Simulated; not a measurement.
A self-consistent single point of Ni3Fe (Pm-3m, 4 atoms in the cell) with the unnamed code.

Method: RPBE, PAW files made with PBE (plane waves; the unnamed code).

```
Ni3Fe
1.0
    3.49817     0.00000     0.00000
    0.00000     3.49817     0.00000
    0.00000     0.00000     3.49817
Fe Ni
1 3
Direct
  0.00000   0.00000   0.00000
  0.00000   0.50000   0.50000
  0.50000   0.00000   0.50000
  0.50000   0.50000   0.00000
```
Moments meant for the start (each program seeds them in its own way; μB, in the order of the atoms Fe Ni Ni Ni): 3.0 0.5 0.5 0.5.

Reference input (self-consistent single point, DFT, PBE, plane waves, PAW files): basis.ecutwfc = 30.9 Ry; kpoints.mp_grid.grid = 9 9 9; hamiltonian.xc = pbe; hamiltonian.pseudopotentials = {kind: paw} (the program's default PAW files); magnetization.spin_polarized = true; scf.occupations.method = gaussian; scf.occupations.width = 0.0037 Ry. This run's input differs from it in these lines:

Unnamed-code input:
```diff
@@ -16,3 +16,3 @@
 hamiltonian:
-  xc: pbe
+  xc: rpbe
   pseudopotentials: { paw: { folder: ./paw }, kind: paw }
```

Log, with long lists cut:

```
SCF iter   1: F=—  HF=-22017.492386 eV  |F-HF|=—  |Δ(HF+E_count)|=         —  Δρ=1.11e-1 (↑3.44e-2 ↓1.11e-1)  dr2=2.68e0  dr2_m=1.72e0  M=5.383 μB ∫|m|=5.596 μB  β_m=0.30  ethr=3.10e-3  ⟨swp⟩=5.7  Hψ=10505  notcnv=0  defer=18
Mixer restart at iter 1: flushing history
all-band conjugate gradients solve this SCF's bands
preconditioner: auto → Kerker (q_TF=auto, 2.961 Å⁻¹)
   [... lines left out ...]
SCF iter  14: F=—  HF=-22019.755640 eV  |F-HF|=—  |Δ(HF+E_count)|=   4.60e-9  Δρ=2.29e-6 (↑8.51e-7 ↓2.29e-6)  dr2=2.14e-9  dr2_m=2.48e-10  M=4.756 μB ∫|m|=5.275 μB  β_m=0.91  ethr=1.70e-10  ⟨swp⟩=2.0  Hψ=4216  notcnv=0  defer=246
SCF iter  15: F=-22019.755640 eV  HF=-22019.755640 eV  |F-HF|=2.98e-9  |Δ(HF+E_count)|=  1.42e-10  Δρ=2.43e-6 (↑4.42e-7 ↓2.43e-6)  dr2=3.16e-9  dr2_m=4.73e-10  M=4.756 μB ∫|m|=5.275 μB  ethr=3.06e-12  ⟨swp⟩=6.9  Hψ=11632  notcnv=0
SCF 1 converged in 15 iterations: F = -22019.755640 eV  dr2 = 3.16e-9
Magnetization: 4.7560 μB (37.3780 up, 32.6220 down)
Absolute magnetization: 5.2812 μB (∫|ρ↑−ρ↓|, with the PAW one-centre terms)
Spin contamination: 0.1091 ħ² per cell (⟨S²⟩ above its minimum at these occupations)
Per-site moments (μB) at R_I (Å): [(2.8864700995387476, 1.0203516381066295), (0.6775274757778935, 1.0203516381066295), (0.6775274757778929, 1.0203516381066295), (0.6775274757778925, 1.0203516381066295)]
Free energy (F): -22019.755640 eV
Internal energy: -22019.749741 eV  (E = F + TS)
E sigma→0 (E₀):  -22019.752691 eV
Entropy (-TS):   -0.005899 eV (-1.475 meV/atom)
Fermi energy:    19.135914 eV
--- Forces (eV/Å), atoms counted from 1 ---
  atom   1  Fe     0.00000000    -0.00000000    -0.00000000
   [... zero for the other atoms too ...]
--- Stress (GPa, compression-positive) ---
       14.329325      -0.000000      -0.000000
        0.000000      14.329325       0.000000
        0.000000       0.000000      14.329325
  P = ⅓ Tr σ = 14.3293 GPa (143.293 kbar)
  The stress holds the Pulay correction. Without it, at fixed plane waves, as pw.x and ABINIT print it: P = 14.1081 GPa
```

The run converged in 15 iterations. Against the reference run the pressure goes from 8.21 to 14.33 GPa and the size of the net moment moves little (1.16 to 1.19 μB/atom).

The starting cell has typed, rounded lattice constants, without a prior relaxation at this level. Its lattice was rescaled by a random factor within 2.5 % of one. The magnetic order is the one reached from the typed start; others were not searched systematically. With a pressure of about 14 GPa the cell is away from its equilibrium volume at this level. The unnamed code's pressure includes its estimate of the finite-basis (Pulay) stress.
